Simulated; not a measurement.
Functionals compared on the (111) surface of rock-salt TiN in its 1x1 cell (cut with top plane N, bottom plane N), outermost plane spacing 1.23 Å in the ideal cut (one of several cuts of this face), with 1 N a cell over the bulk's ratio, in the program (plane waves, PAW). The structure was relaxed with PBE; the other rows are single points on it. Cutoff 420 eV (500 eV for r2SCAN).

Slab: 9 atoms, N5Ti4, 9.8 Å thick at the start (thin: gaps and levels are the slab's own); k 14x14x1, smearing 0.1 eV, dipole-corrected; all atoms relaxed; held to the start's symmetry, so lower structures may exist; no spin, no spin-orbit, no U. These notes are the PBE run's.

```json
[
 {"functional": "PBE", "work function of the top face (eV)": "6.82", "rough cost of the single point": "–"},
 {"functional": "LDA", "work function of the top face (eV)": "7.20", "rough cost of the single point": "around 23 core-seconds (rough)"},
 {"functional": "PBEsol", "work function of the top face (eV)": "6.92", "rough cost of the single point": "about 21 core-seconds (a rough figure)"},
 {"functional": "RPBE", "work function of the top face (eV)": "6.67", "rough cost of the single point": "roughly 22 core-seconds"},
 {"functional": "r2SCAN", "work function of the top face (eV)": "7.01", "rough cost of the single point": "about 40 core-seconds (a rough figure)"}
]
```

The program is a first-principles code.
